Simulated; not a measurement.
A stack in vacuum: Sb-slab (1×1, three buckled bilayers thick) on one sheet of hBN (√3×√3), started at parallel, no shift (layers strained to one cell); the local minimum reached from a spacing of 3.1 Å, and another start can end elsewhere.

Computed with PBE+D3(BJ) (plane waves to 420 eV, PAW). Spin–orbit coupling is left out; with elements this heavy it can move edges by tenths of an eV. Its k-point mesh 12×12×1, Fermi–Dirac width 0.05 eV. A dipole correction is on.

Question: Predict its spacing, binding and band alignment.

Answer: 
```
Item                                                                                                                       Value
--------------------------------------------------------------------------------------------------------------  ----------------
gap between facing atomic planes                                                                                          3.52 Å
step of the vacuum level across the stack (top less bottom)                                                             +0.33 eV
in-plane strain of Sb-slab against the same thin slab relaxed alone                                                       +2.6 %
interaction energy of the frozen layers                                                                             -15.0 meV/Å²
interaction energy without the D3 term at this geometry                                                              +2.5 meV/Å²
work functions of the lower and upper faces                                                                     3.95 and 4.28 eV
electron and hole barriers of hBN, by shifting the isolated sheet's edges rigidly with the potential inside it  2.77 and 1.90 eV
work function of the free Sb-slab face                                                                                   4.28 eV
electron barrier by the Schottky–Mott rule, from the layers frozen as in the stack                                       3.16 eV
```
